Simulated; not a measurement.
Input and output of a self-consistent single point for Mg6ZrCo (Amm2, 8 atoms in the cell) (unnamed code).

Level of theory: PBEsol, default PAW files made with PBE (plane waves; the unnamed code).

The change in words: parallel starting moments (0 0 0 0 0 0 0 0.75 μB); magnetization.spin_polarized: default → true. Reference geometry:
```
CELL_PARAMETERS angstrom
      4.93300     0.00000     0.00000
      0.00000     2.91193     5.72755
      0.00000    -2.91193     5.72755
ATOMIC_POSITIONS crystal
  Mg 0.50000 0.67769 0.18155
  Mg 0.50000 0.18155 0.67769
  Mg 0.00000 0.82771 0.33471
  Mg 0.00000 0.33471 0.82771
  Mg 0.00000 0.33195 0.33195
  Mg 0.00000 0.80242 0.80242
  Zr 0.50000 0.18184 0.18184
  Co 0.50000 0.66213 0.66213
```

Reference input (self-consistent single point, DFT, PBEsol, plane waves, default PAW files made with PBE): kpoints.mp_grid.grid = 6 6 6; hamiltonian.xc = pbesol; hamiltonian.pseudopotentials = {kind: paw} (the program's default PAW files); scf.occupations.method = gaussian; scf.occupations.width = 0.05 eV. This run's input differs from it in these lines:

Unnamed-code input:
```diff
@@ -13,3 +13,3 @@
     - { symbol: Zr, position: [0.50000000, 0.18184000, 0.18184000] }
-    - { symbol: Co, position: [0.50000000, 0.66213000, 0.66213000] }
+    - { symbol: Co, position: [0.50000000, 0.66213000, 0.66213000], spin: 0.75 }
 kpoints:
@@ -21,2 +21,4 @@
     kind: paw
+magnetization:
+  spin_polarized: true
 scf:
```

The program printed (abridged):

```
SCF iter   1: F=—  HF=-20694.627555 eV  |F-HF|=—  |Δ(HF+E_count)|=         —  Δρ=8.78e-2 (↑1.61e-2 ↓8.78e-2)  dr2=1.78e1  dr2_m=2.47e0  M=1.642 μB ∫|m|=2.239 μB  β_m=0.30  ethr=3.10e-3  ⟨swp⟩=6.8  Hψ=20141  notcnv=0  defer=1
Mixer restart at iter 1: flushing history
all-band conjugate gradients solve this SCF's bands
preconditioner: auto → Kerker (q_TF=auto, 2.463 Å⁻¹)
   [... lines left out ...]
SCF iter  15: F=—  HF=-20692.458213 eV  |F-HF|=—  |Δ(HF+E_count)|=   3.45e-8  Δρ=3.08e-6 (↑1.57e-6 ↓3.08e-6)  dr2=7.44e-9  dr2_m=7.41e-9  M=0.507 μB ∫|m|=1.459 μB  β_m=1.00  ethr=4.81e-11  ⟨swp⟩=2.5  Hψ=9889  notcnv=0  defer=314
SCF iter  16: F=-20692.458213 eV  HF=-20692.458213 eV  |F-HF|=3.58e-8  |Δ(HF+E_count)|=   9.67e-9  Δρ=3.49e-6 (↑1.68e-6 ↓3.49e-6)  dr2=3.89e-8  dr2_m=2.18e-9  M=0.507 μB ∫|m|=1.459 μB  ethr=8.36e-12  ⟨swp⟩=8.5  Hψ=20810  notcnv=0
SCF 1 converged in 16 iterations: F = -20692.458213 eV  dr2 = 3.89e-8
Magnetization: 0.5071 μB (44.7535 up, 44.2465 down)
Absolute magnetization: 1.4597 μB (∫|ρ↑−ρ↓|, with the PAW one-centre terms)
Spin contamination: 0.2518 ħ² per cell (⟨S²⟩ above its minimum at these occupations)
Per-site moments (μB) at R_I (Å): [(-0.006221716673328859, 1.1918960373375003), (-0.006221716673328747, 1.1918960373375003), (-0.016803823490951955, 1.184352695625), (-0.016803823490951875, 1.184352695625), (0.003756837616482959, [...]
Free energy (F): -20692.458213 eV
Internal energy: -20692.448991 eV  (E = F + TS)
E sigma→0 (E₀):  -20692.453602 eV
Entropy (-TS):   -0.009222 eV (-1.153 meV/atom)
Fermi energy:    7.667987 eV
--- Forces (eV/Å), atoms counted from 1 ---
  atom   1  Mg     0.00000000    -0.02950892     0.02335574
   [... lines left out ...]
  atom   8  Co     0.00000000     0.00000000    -0.07925979
--- Stress (GPa, compression-positive) ---
       -2.544953       0.000000       0.000000
        0.000000      -2.458880       0.000000
        0.000000       0.000000      -2.440289
  P = ⅓ Tr σ = -2.4814 GPa (-24.814 kbar)
  The stress holds the Pulay correction. Without it, at fixed plane waves, as pw.x and ABINIT print it: P = -2.4951 GPa
```

The run converged in 16 iterations. Against the reference run the free energy goes down by 1.0 meV/atom, the pressure goes from -2.80 to -2.48 GPa, the largest force goes from 0.099 to 0.089 eV/Å and a net moment of 0.06 μB/atom forms.

The starting cell comes from a database of computed structures (which also holds hypothetical and non-ambient phases and stackings), without a prior relaxation at this level. Its lattice was rescaled by a random factor within 2.5 % of one. With one magnetic atom in the cell only a parallel order is possible. The unnamed code's pressure includes its estimate of the finite-basis (Pulay) stress.

Cost on one core of a shared machine: roughly 2 min.
